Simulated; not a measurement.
Ionisation potential of faces of monoclinic ZrO2 in PBE and in r2SCAN, in the program (plane waves, PAW). Symmetric slabs relaxed with PBE from ideal cuts in 1x1 cells (the lowest computed cut and spin start of each face; real faces may reconstruct in larger cells); r2SCAN values are single points on them, with the bulk at the same level. No spin-orbit coupling, no U.

```tsv
face	PBE (eV)	r2SCAN (eV)
(001)	7.04	?
(010)	3.46	3.57
(011)	6.05	6.33
(10-1)	6.64	6.94
(100)	7.43	7.80
(101) (2 O–Zr bonds broke)	6.07	6.34
(11-1)	6.81	7.14
(110)	5.93	6.21
```

Task: Fit a straight line y = a·x + b by least squares to the 7 complete rows (x: PBE (eV); y: r2SCAN (eV)).

Result: the means are x̄ = 6.0557 and ȳ = 6.3329; Σ(x − x̄)² = 9.5528 and Σ(x − x̄)(y − ȳ) = 10.167, so a = 1.064 and b = ȳ − a·x̄ = -0.112. The largest residual is 0.015.

Task: What does the line predict for the withheld row, (001), and what did the calculation give?

Result: the line gives 7.38; the calculation gave 7.39, a miss of 0.01, of the size of the fitted rows' scatter and rounding.

The program is a quantum-chemistry and plane-wave code.
